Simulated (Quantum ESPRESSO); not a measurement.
**Several settings converged on YSn₃ (P4mm, 4 atoms in the cell)**

```
CELL_PARAMETERS angstrom
      4.71443     0.00000     0.00000
      0.00000     4.71443     0.00000
      0.00000     0.00000     4.71443
ATOMIC_POSITIONS crystal
  Y  0.00000 0.00000 0.01061
  Sn 0.50000 0.50000 0.00000
  Sn 0.00000 0.50000 0.50000
  Sn 0.50000 0.00000 0.50000
```

Base method: LDA (PW92), PseudoDojo standard norm-conserving (LDA) pseudopotentials (plane waves; Quantum ESPRESSO).

Base settings: ecutwfc = 75 Ry; occupations = smearing; smearing = fd; degauss = 0.0073499 Ry; potentials = {Y: Y.upf, Sn: Sn.upf}; K_POINTS = automatic 3 3 3 0 0 0; conv_thr = 1e-10 Ry; mixing_beta = 0.7.

The count of work is k-points × plane waves × bands × iterations; it is no time. 

**The cutoff for other potential files**

Level: DFT, LDA (PZ), plane waves, PSlibrary PAW (LDA) pseudopotentials.

In this ladder: pseudopotentials = {Y: Y.pz-spn-kjpaw_psl.1.0.0.UPF, Sn: Sn.pz-dn-kjpaw_psl.1.0.0.UPF}. Moved along: ecutrho.

The second cell is the first with its lattice scaled by 0.98.

The mesh stays at the base's, so the ladder's end is converged at best in this setting alone.

Only quantities that move along the ladder and can be compared are tabulated.

```tsv
ecutwfc	free energy less the last step's (meV/atom)	energy of the compressed cell less the first (meV/atom)	pressure (GPa)	largest difference of a force vector from the last step's (eV/Å)	count of work / last
25 Ry	26279.91	-160.85	-727.77	0.085	0.12
30 Ry	6588.52	-146.67	-239.78	0.019	0.16
38 Ry	536.50	-40.88	-32.19	0.000	0.20
47 Ry	113.97	-32.46	-5.19	0.000	0.28
55 Ry	93.40	-32.49	-6.39	0.000	0.36
66 Ry	27.05	-32.43	-6.12	0.000	0.51
82 Ry	8.86	-32.59	-5.07	0.000	0.71
110 Ry	0.00	-32.61	-5.13	0.000	1.0
```

Coarsest ecutwfc that holds the pressure within 0.2 GPa of the last step, with all finer ones: 82 Ry; the step before is off by 0.99 GPa.

Coarsest ecutwfc that holds the forces within 0.01 eV/Å of the last step, with all finer ones: 38 Ry, at 0.20 of the last step's count of work; the step before is off by 0.019 eV/Å.

Coarsest ecutwfc that holds the energy of the compressed cell less the first within 2 meV/atom of the last step, with all finer ones: 47 Ry, at 0.28 of the last step's count of work; the step before is off by 8.3 meV/atom.

At the lowest cutoff the pressure lies 723 GPa under the last step's, the usual sign of Pulay stress in an incomplete plane-wave basis.

**The cutoff for other potential files**

Level: DFT, LDA (PZ), plane waves, GBRV 1.5 ultrasoft (LDA) pseudopotentials.

In this ladder: pseudopotentials = {Y: y_lda_v1.4.uspp.F.UPF, Sn: sn_lda_v1.4.uspp.F.UPF}. Moved along: ecutrho.

The second cell is the first with its lattice scaled by 0.98.

The mesh stays at the base's, so the ladder's end is converged at best in this setting alone.

Only quantities that move along the ladder and can be compared are tabulated.

```tsv
ecutwfc	free energy less the last step's (meV/atom)	energy of the compressed cell less the first (meV/atom)	pressure (GPa)	largest difference of a force vector from the last step's (eV/Å)	count of work / last
18 Ry	2425.13	-30.63	-11.56	0.017	0.11
22 Ry	1763.15	-37.35	-24.72	0.007	0.16
28 Ry	604.67	-34.58	-21.00	0.000	0.21
34 Ry	163.14	-33.85	-8.46	0.000	0.33
40 Ry	126.14	-34.16	-5.28	0.000	0.35
48 Ry	79.13	-34.19	-7.04	0.000	0.47
60 Ry	16.43	-34.07	-5.36	0.000	0.65
80 Ry	0.00	-34.19	-5.54	0.000	1.0
```

Coarsest ecutwfc that holds the free energy within 5 meV/atom: not settled: the last two steps still differ by 16 meV/atom, over half the tolerance, so the ladder does not show it.

Coarsest ecutwfc that holds the pressure within 1 GPa of the last step, with all finer ones: 60 Ry; the step before is off by 1.5 GPa.

Coarsest ecutwfc that holds the energy of the compressed cell less the first within 1 meV/atom of the last step, with all finer ones: 28 Ry, at 0.21 of the last step's count of work; the step before is off by 3.2 meV/atom.

At the lowest cutoff the pressure lies 6.0 GPa under the last step's, the usual sign of Pulay stress in an incomplete plane-wave basis.

**The relaxed cell against the cutoff**

On YSn3 (Pm-3m, 4 atoms in the cell): atoms on their sites.

In this ladder: calculation = vc-relax; tprnfor = default; tstress = default.

The mesh stays at the base's, so the ladder's end is converged at best in this setting alone.

Only quantities that move along the ladder and can be compared are tabulated.

| ecutwfc | relaxed volume (Å³/atom) | relaxation steps |
|---|---|---|
| 38 Ry | 17.006 | 4 |
| 45 Ry | 19.810 | 4 |
| 52 Ry | 22.088 | 3 |
| 64 Ry | 23.979 | 3 |
| 75 Ry | 24.073 | 4 |
| 90 Ry | 24.074 | 4 |
| 112 Ry | 24.075 | 4 |
| 150 Ry | 24.075 | 4 |

Coarsest ecutwfc that holds the relaxed volume within 0.048 Å³/atom of the last step, with all finer ones: 75 Ry; the step before is off by 0.096 Å³/atom.

At the lowest cutoff the cell relaxes to a volume 29 % smaller than at the highest.

On the base run: the starting cell comes from a database of computed structures (which also holds hypothetical and non-ambient phases and stackings), without a prior relaxation at this level. Its lattice was rescaled by up to half a per cent. One atom was moved a little off its site on purpose. Without a gap this mesh is coarse (it stands for a supercell whose shortest vector is 14 Å).
